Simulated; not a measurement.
The parent structure is CsSnI3 in the cubic perovskite structure (space group Pm-3m, No. 221).

```
CsSnI3
1.0
    6.27131     0.00000     0.00000
    0.00000     6.27131     0.00000
    0.00000     0.00000     6.27131
Cs Sn I
1 1 3
Direct
  0.00000   0.00000   0.00000
  0.50000   0.50000   0.50000
  0.50000   0.00000   0.50000
  0.00000   0.50000   0.50000
  0.50000   0.50000   0.00000
```

Cartesian axes are those of the cell as printed.

Method: plane-wave PAW DFT at the PBE level (unnamed code 420 eV), no spin-orbit coupling.

Strains are applied to the cell and any free atomic positions relax.

One change was made to it. Results:

```tsv
quantity	base	after
band gap	0.45 eV	0.28 eV
energy relative to the base (free energy F)	0 meV/atom	+4.4 meV/atom
```

### Question
Which change produced these results?
(A) uniaxial strain ε_zz = −1.20 %
(B) uniaxial strain ε_zz = −0.60 %
(C) uniaxial strain ε_zz = −2.40 %
(D) uniaxial strain ε_zz = −1.80 %
(E) uniaxial strain ε_zz = −3.00 %

### Answer
C, uniaxial strain ε_zz = −2.40 %. For comparison, the band gap in the other runs: uniaxial strain ε_zz = −1.80 % gives 0.33 eV; uniaxial strain ε_zz = −3.00 % gives 0.24 eV; uniaxial strain ε_zz = −1.20 % gives 0.37 eV; uniaxial strain ε_zz = −0.60 % gives 0.41 eV.

Spin-orbit coupling, missing from the scalar runs, can matter with I. No phonon test of stability was made. Many cubic perovskites are stable only at high temperature; tilts and polar distortions were not tested. The zero or small gap of CsSnI3 under uniaxial strain ε_zz = −2.40 % and CsSnI3 under uniaxial strain ε_zz = −3.00 % can change with the level of theory.
